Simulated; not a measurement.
Method: PBE (plane waves to 420 eV, PAW).

Electrostatic potential energy of an electron, averaged over planes parallel to the surface, in eV from the Fermi level, for a constructed model of the (111)B surface of zinc-blende InP (in the relaxation 2 O–P, 1 P–P bonds formed; 1 In–O, 2 In–P bonds broke), P-terminated, 2x2 O adatom at T4 (bottom of the slab: 3 H on 4 bottom sites):

(z (Å), V (eV)): (3.67, 5.03); (3.95, 5.03); (4.24, 5.03); (4.52, 5.03); (4.80, 5.03); (5.08, 5.03); (5.37, 5.03); (5.65, 5.03); (5.93, 5.03); (6.21, 5.02); (6.50, 5.01); (6.78, 4.98); (7.06, 4.91); (7.34, 4.75); (7.63, 4.39); (7.91, 3.48); (8.19, 3.22); (8.47, 3.34); (8.75, 2.37); (9.04, 0.14); (9.32, -2.54); (9.60, -4.76); (9.88, -6.61); (10.17, -8.60); (10.45, -9.86); (10.73, -9.01); (11.01, -6.37); (11.30, -2.15); (11.58, 1.24); (11.86, 2.42); (12.14, 2.19); (12.43, 0.59); (12.71, -2.45); (12.99, -5.28); (13.27, -7.14); (13.56, -8.83); (13.84, -10.07); (14.12, -9.01); (14.40, -6.25); (14.69, -2.49); (14.97, 1.02); (15.25, 2.45); (15.53, 2.40); (15.81, 1.07); (16.10, -1.80); (16.38, -4.79); (16.66, -6.82); (16.94, -8.41); (17.23, -9.80); (17.51, -9.28); (17.79, -6.83); (18.07, -3.40); (18.36, 0.28); (18.64, 2.19); (18.92, 2.39); (19.20, 1.29); (19.49, -1.12); (19.77, -4.07); (20.05, -6.26); (20.33, -7.69); (20.62, -8.50); (20.90, -8.24); (21.18, -6.92); (21.46, -4.65); (21.75, -1.98); (22.03, 0.38); (22.31, 2.25); (22.59, 3.54); (22.88, 4.54); (23.16, 5.02); (23.44, 5.18); (23.72, 5.24); (24.00, 5.26); (24.29, 5.27); (24.57, 5.28); (24.85, 5.28); (25.13, 5.28); (25.42, 5.28); (25.70, 5.28); (25.98, 5.28); (26.26, 5.28); (26.55, 5.28)

Slab: 36 atoms, 14.3 Å thick at the start with caps and adatoms; k 3x3x1, smearing 0.025 eV, dipole-corrected; 8 atoms held, the rest relaxed; held to the start's symmetry, so lower structures may exist; spin-polarised, ending with about 0.6 μB a cell, a value that depends on the mesh; orders that need a larger cell were not tried, no spin-orbit, no U. The slab shows no gap on its mesh. In PBE it is, or lies within 0.01 eV a 1x1 cell of, the lowest of the 2 structures of its composition computed so far; subsurface sites and larger cells were not tried.

The vacuum level lies 5.28 eV above the Fermi level over the top face and 5.03 eV above it under the bottom face.
